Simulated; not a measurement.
**metastable tetragonal ZrO2: the defect V_O+Y_Zr+Y_Zr**

These are PBE, PAW (plane waves to 420 eV) values and carry that method's errors. A 2×2×2 supercell of 96 sites was used; the energies come from a 2×2×2 shifted sampling of its zone. Sites at the start: the O site; Zr 2.08 Å away; Zr 2.08 Å away. Finite-size correction: monopole term and site-potential alignment. Dielectric constants: PBE linear response of the host. A cell of this size leaves errors of a few tenths of an eV.  Spin–orbit coupling is left out. Each state is the lowest found from its start.

```
charge         moment (μB)  largest move off a lattice site (Å)  image correction with alignment (eV)
------  ------------------  -----------------------------------  ------------------------------------
+1†                    1.0                                 0.28                                 -0.09
0       not spin-polarised                                 0.32                                  0.00
−1                     1.0                                 0.20                                  0.09
```

† Not settled in this cell, so no level is given: charge +1: level within 0.1 eV of a band edge or past it.

Transition levels above the valence-band maximum: ε(0/−1) = 3.42 eV. On the lower envelope of the bound states, inside the gap: (0/−1) at 3.42 eV.

Flagged in the runs: a doubtful potential alignment, a host whose relaxation on this sampling wasn't shown to rest, a strain field that reaches the edge of the cell.

All states together cost about 6 core-hours (a rough figure).
